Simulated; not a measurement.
**A computed series for MoS2: element substitutions**

The parent structure is MoS2 in the 3R-MoS2 type structure (space group R3m, No. 160; a = 3.1754 Å, c = 18.5860 Å (hexagonal axes); layered, stacked along the Cartesian z axis).

Each row replaces one element on all its sites; cell and atoms are relaxed.

Method: r2SCAN+rVV10/PAW, without spin-orbit coupling, earlier PAW set.

Candidates:
(a) S → W
(b) S → Pd
(c) Mo → Ag

Before the change:

The lattice parameter a is 3.175 Å.

Task: Order them by lattice parameter a, lowest first.

Result: (b) S → Pd (2.780 Å), (a) S → W (2.946 Å), (c) Mo → Ag (3.520 Å)

Whether these cells are dynamically stable was not tested. As relaxed here, MoW2, MoPd2 and AgS2 are hypothetical phases, not in the database extracts checked. The final runs are not spin-polarised. An odd electron count without spin: AgS2. All three changed shape markedly on relaxing and no longer have the parent's bonding: in MoW2 and MoPd2 the layers collapsed into close-packed metals, with 12 near neighbours around Mo instead of six, and in AgS2 short S–S contacts formed. The order therefore doesn't compare like layered crystals.
